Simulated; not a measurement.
# What ↑↓ start, q = (0, 0, 1/2), 4 atoms does to MnO

Start from MnO in the rock salt structure (space group Fm-3m, No. 225; a = 4.472 Å; ferromagnetic).

Now apply this change: the moments start antiparallel in the pattern ↑↓ in a 4-atom cell (cell doubled with q = (0, 0, 1/2) in the reciprocal basis of the base), and the cell is relaxed again.

All numbers come from PBEsol+U (U_eff on d states: Mn 3.90 eV) (PAW; 420 eV plane waves; scalar-relativistic without spin-orbit coupling). k-mesh 12×12×12 (Γ-centred); smearing 0.05 eV (Fermi–Dirac), for the changed cell.

The volume per atom falls by 0.19 Å³ (11.18 Å³ → 10.99 Å³) and the space group (of the atoms, moments ignored) goes from Fm-3m (No. 225) to R-3m (No. 166). The energy decreases by 0.04 eV/atom (to 0.01 eV only: unlike meshes or grids) and the band gap changes from zero to 1.63 eV. The gap character (in this cell's own zone, which can be folded) is indirect, T → Γ and the magnetic state becomes antiferromagnetic (moments cancel) (base: ferromagnetic). The largest site moment falls by 0.1 μB to 4.2 μB.

Final structure:

```yaml
crystal:
  lattice:
    - [1.58349, 0.91423, 5.05999]
    - [-1.58349, 0.91423, 5.05999]
    - [0.00000, -1.82846, 5.05999]
  atoms:
    - { symbol: O, position: [0.75000, 0.75000, 0.75000] }
    - { symbol: O, position: [0.25000, 0.25000, 0.25000] }
    - { symbol: Mn, position: [0.00000, 0.00000, 0.00000] }
    - { symbol: Mn, position: [0.50000, 0.50000, 0.50000] }
```

Site moments (μB): O 0.00, O 0.00, Mn 4.22, Mn -4.22.

Cost of the whole job for the changed cell (relaxation, final SCF and bands): roughly 4 core-minutes.

In the changed cell, sheets of parallel Mn moments alternate in direction along a body diagonal of the rock salt cube, which is the magnetic order of real MnO at low temperature. No phonon test of stability was made. In its common phase, real MnO is an antiferromagnetic insulator at low temperature. k-point labels follow each cell's own Brillouin zone.
